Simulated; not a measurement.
Start from MgTe in the zinc blende structure (space group F-43m, No. 216; a = 6.438 Å). Axes: x, y, z lie along the cube axes.

The values are results of PBEsol, PAW, 420 eV (spin-orbit coupling left out), earlier PAW set, not measurements.

Before the change:

The band gap is 2.35 eV.

The change: a pure shear with ε_xy = ε_yx = 0.0202, atoms relaxed at fixed cell.

Q: Estimate the effect on the energy relative to the base, band gap, largest internal atomic displacement and stress.

A: The energy grows by 2.8 meV/atom; the band gap drops by 0.15 eV (2.35 eV → 2.20 eV); the largest internal atomic displacement amounts to 0.025 Å; the stress (xx, yy, zz, yz, xz, xy; compression positive) is (0.00, 0.00, -0.03, 0.00, 0.00, -0.67) GPa.

With Te present, leaving out spin-orbit coupling can change the band edges. The cells carry an imposed strain or load. No phonon test of stability was made.
